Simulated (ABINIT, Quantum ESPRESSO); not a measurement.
A Quantum ESPRESSO input for a self-consistent single point of the (001) slab of Hf (cut from a parent of space group no. 194; 4 atoms in the cell) (DFT, PBE, plane waves, SSSP 1.1.2 efficiency (PBE) pseudopotentials):

```fortran
&CONTROL
  calculation = 'scf',
  prefix = 'hf',
  outdir = './out',
  pseudo_dir = './',
  tprnfor = .true.,
  tstress = .true.,
/
&SYSTEM
  ibrav = 0,
  nat = 4,
  ntyp = 1,
  ecutwfc = 60,
  occupations = 'smearing',
  smearing = 'gauss',
  degauss = 0.0036749,
/
&ELECTRONS
  conv_thr = 1.0d-9,
  mixing_beta = 0.4,
/
ATOMIC_SPECIES
Hf   178.4900  Hf-sp.oncvpsp.upf
CELL_PARAMETERS {bohr}
   6.004888630     0.000000000     0.000000000
  -3.002444315     5.200386100     0.000000000
   0.000000000     0.000000000    36.977404916
ATOMIC_POSITIONS {crystal}
Hf    0.333333333    0.666666667    0.306629000
Hf    0.666666667    0.333333333    0.435541000
Hf    0.333333333    0.666666667    0.564459000
Hf    0.666666667    0.333333333    0.693371000
K_POINTS {automatic}
9 9 1  0 0 0
```

Task: Write the same calculation as an input for ABINIT.

Result: This is the input that was run; spellings and numerical settings could be chosen otherwise.

```
# Hf, PseudoDojo nc-sr-05 PBE standard
pp_dirpath "./"
pseudos "Hf.upf"
acell 3*1.0
rprim
         6.0048886298   -0.0000000951    0.0000000000
        -3.0024442325    5.2003861478    0.0000000000
         0.0000000000    0.0000000000   36.9774049162
natom 4
ntypat 1
znucl 72
typat 1 1 1 1
xred
         0.3333333333    0.6666666667    0.3066290000
         0.6666666667    0.3333333333    0.4355410000
         0.3333333333    0.6666666667    0.5644590000
         0.6666666667    0.3333333333    0.6933710000
ecut 789 eV
ixc 11
occopt 7
tsmear 0.00183747
nband 31
kptopt 1
ngkpt 9 9 1
nshiftk 1
shiftk 0 0 0
nstep 100
toldfe 1.0e-09
diemac 10
prtwf 0
prtden 0
```

Basis settings and potentials, where a program has them, do not carry over. This input uses DFT, PBE, plane waves, norm-conserving pseudopotentials (PseudoDojo nc-sr-05 PBE standard).

The starting cell comes from a database of computed structures (which also holds hypothetical and non-ambient phases and stackings), without a prior relaxation at this level. The slab is cut from that crystal, and its faces are unrelaxed. Its lattice was rescaled in the plane by a random factor within 2.5 % of one. For this run, on top of that: lattice scaled in the plane by 0.98.
